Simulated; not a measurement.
InP under load (space group Imm2), r2SCAN with spin-orbit coupling, rigid bands. Condition of this run: uniaxial stress along [110] of 2 GPa (compression positive) (the target of the relaxation). Band gap 0.96 eV, N_c = 6.03e17 cm⁻³ and N_v = 9.68e18 cm⁻³ at 300 K, conductivity masses along x (a = (-0.03, 2.92, 2.99) Å; b = (2.92, -0.03, 2.99) Å; c = (2.89, 2.89, 0.00) Å) of 0.0859 mₑ (electrons) and 0.267 mₑ (holes). Take k_BT = 0.02585 eV.

### Question
What thermal injection velocity √(2k_BT/πm) limits a ballistic channel along the direction named?

### Answer
1.84e7 cm/s for electrons and 1.04e7 cm/s for holes, a ratio of √(m_h/m_e) = 1.76, for dilute carriers.

### Question
What built-in voltage has an abrupt junction with N_A = 1e17 and N_D = 1e17 cm⁻³, all dopants ionised?

### Answer
V_bi = E_g/e − (k_BT/e) ln(N_c N_v/(N_A N_D)) = 0.96 − 0.02585 × 6.37 = 0.80 V, for the computed gap.

### Question
Find the intrinsic carrier density and the intrinsic Fermi level.

### Answer
n_i = √(N_c N_v) exp(−E_g/2k_BT) = 2.42e18 × exp(−18.57) = 2.1e10 cm⁻³. The level lies (k_BT/2) ln(N_v/N_c) = 36 meV from mid-gap (positive towards the conduction band). Each 0.1 eV added to the gap lowers n_i by a factor of 6.9.

Rigid bands with the computed gap; masses take one relaxation time for all states.
